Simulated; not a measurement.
A structure of (Zr,Si)O2 alloy cell Zr15O32Si (monoclinic (baddeleyite) start) off equilibrium:

```
CELL_PARAMETERS angstrom
     10.26202     0.04447    -1.72016
      0.05100    10.47683     0.03216
      0.00650     0.01648     5.40711
ATOMIC_POSITIONS crystal
  Zr 0.14228 0.23365 0.69138
  Zr 0.14665 0.72016 0.73005
  Zr 0.62979 0.23452 0.70708
  Zr 0.63768 0.72820 0.71554
  Zr 0.36034 0.27862 0.25891
  Zr 0.36597 0.77534 0.29872
  Zr 0.86021 0.26904 0.29141
  Zr 0.86737 0.77076 0.30451
  Si 0.38915 0.47547 0.80042
  Zr 0.35977 0.98060 0.79048
  Zr 0.86164 0.47726 0.79154
  Zr 0.86458 0.97892 0.79516
  Zr 0.13814 0.02135 0.20619
  Zr 0.13782 0.51723 0.21474
  Zr 0.63890 0.02320 0.21270
  Zr 0.63897 0.52365 0.20946
  O  0.03252 0.08893 0.85229
  O  0.03128 0.58565 0.86315
  O  0.52829 0.09466 0.85662
  O  0.52301 0.58292 0.84822
  O  0.46459 0.42182 0.11341
  O  0.46711 0.91815 0.15617
  O  0.96121 0.41116 0.14336
  O  0.96892 0.91038 0.15313
  O  0.45231 0.35922 0.63188
  O  0.46989 0.83954 0.65913
  O  0.96794 0.33829 0.64523
  O  0.97030 0.83264 0.65921
  O  0.02544 0.15373 0.35633
  O  0.04149 0.65769 0.37326
  O  0.53063 0.17111 0.35302
  O  0.53627 0.66618 0.35533
  O  0.25213 0.38838 0.90221
  O  0.22708 0.87754 0.97809
  O  0.72016 0.37339 0.97142
  O  0.72546 0.87373 0.98339
  O  0.27053 0.13517 0.01291
  O  0.26547 0.63995 0.07064
  O  0.77180 0.12917 0.02440
  O  0.77163 0.62907 0.02706
  O  0.27527 0.11469 0.51291
  O  0.28901 0.58058 0.59049
  O  0.76824 0.12371 0.52980
  O  0.77614 0.62262 0.52821
  O  0.20064 0.34795 0.39077
  O  0.22540 0.86735 0.48321
  O  0.72253 0.37866 0.47384
  O  0.72807 0.87802 0.48261
```

Calculation: PBE (plane waves to 420 eV, PAW). Scalar-relativistic, without spin–orbit coupling. Its k-point mesh 2×2×4, Fermi–Dirac width 0.01 eV.

Q: What forces act on the atoms (eV/Å, in the order given), and what is the pressure?

A: 
| atom | Fx | Fy | Fz |
|---|---|---|---|
| Zr1 | -0.157 | -0.182 | -0.060 |
| Zr2 | -0.308 | -0.156 | 0.143 |
| Zr3 | 0.109 | -0.236 | 0.094 |
| Zr4 | -0.012 | 0.081 | -0.011 |
| Zr5 | 0.059 | -0.068 | -0.013 |
| Zr6 | 0.273 | 0.282 | -0.203 |
| Zr7 | 0.112 | 0.074 | -0.081 |
| Zr8 | 0.120 | 0.083 | -0.019 |
| Si9 | 0.066 | -0.106 | 0.208 |
| Zr10 | 0.138 | -0.083 | -0.057 |
| Zr11 | 0.162 | -0.119 | -0.089 |
| Zr12 | 0.145 | -0.070 | -0.040 |
| Zr13 | -0.292 | 0.066 | 0.020 |
| Zr14 | -0.381 | 0.229 | 0.048 |
| Zr15 | -0.092 | 0.088 | 0.060 |
| Zr16 | 0.017 | -0.009 | 0.112 |
| O17 | 0.015 | 0.007 | 0.073 |
| O18 | 0.036 | 0.037 | 0.029 |
| O19 | -0.058 | 0.086 | -0.042 |
| O20 | 0.184 | 0.216 | -0.174 |
| O21 | 0.080 | -0.027 | -0.008 |
| O22 | -0.061 | -0.087 | 0.049 |
| O23 | 0.009 | -0.053 | 0.081 |
| O24 | 0.040 | -0.028 | -0.005 |
| O25 | 0.056 | -0.061 | -0.070 |
| O26 | 0.003 | -0.047 | -0.004 |
| O27 | 0.046 | 0.033 | -0.043 |
| O28 | 0.016 | 0.070 | -0.014 |
| O29 | -0.048 | 0.079 | 0.033 |
| O30 | 0.065 | -0.145 | -0.042 |
| O31 | -0.067 | 0.013 | 0.018 |
| O32 | -0.070 | -0.036 | 0.041 |
| O33 | -0.113 | -0.184 | 0.028 |
| O34 | 0.093 | -0.041 | -0.040 |
| O35 | 0.022 | -0.031 | -0.050 |
| O36 | -0.007 | -0.086 | -0.061 |
| O37 | 0.020 | 0.148 | 0.032 |
| O38 | 0.017 | 0.011 | 0.016 |
| O39 | -0.036 | 0.058 | 0.133 |
| O40 | -0.220 | 0.011 | 0.035 |
| O41 | -0.095 | -0.102 | 0.123 |
| O42 | -0.226 | 0.091 | 0.136 |
| O43 | -0.005 | -0.085 | -0.029 |
| O44 | -0.025 | -0.096 | 0.105 |
| O45 | 0.212 | 0.177 | -0.288 |
| O46 | 0.168 | -0.026 | -0.062 |
| O47 | -0.025 | 0.143 | -0.066 |
| O48 | 0.017 | 0.083 | -0.048 |

Pressure: -3.93 GPa.
